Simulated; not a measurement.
## Li2O2 (P6₃/mmc, No. 194)

Method: HSE06 (plane waves, PAW).

Settings: plane-wave cutoff 460 eV, 9×9×4 k mesh (along the axes of the cell as run), Fermi–Dirac smearing 0.01 eV, scalar-relativistic PAW data made under PBE.

Cell (relaxed at this level):

```
CELL_PARAMETERS angstrom
      3.11718     0.00000     0.00000
     -1.55859     2.69956     0.00000
      0.00000     0.00000     7.61109
ATOMIC_POSITIONS crystal
  Li 0.33333 0.66667 0.25000
  Li 0.66667 0.33333 0.75000
  Li 0.00000 0.00000 0.00000
  Li 0.00000 0.00000 0.50000
  O  0.33333 0.66667 0.65170
  O  0.66667 0.33333 0.34830
  O  0.66667 0.33333 0.15170
  O  0.33333 0.66667 0.84830
```

| Item | Result |
|---|---|
| band gap | 4.68 eV |

Note: the relaxation could not lower the start's symmetry, so the cell can be a saddle point above a distorted one.

Computed values are for the static lattice.

The program is a code for electronic structure.
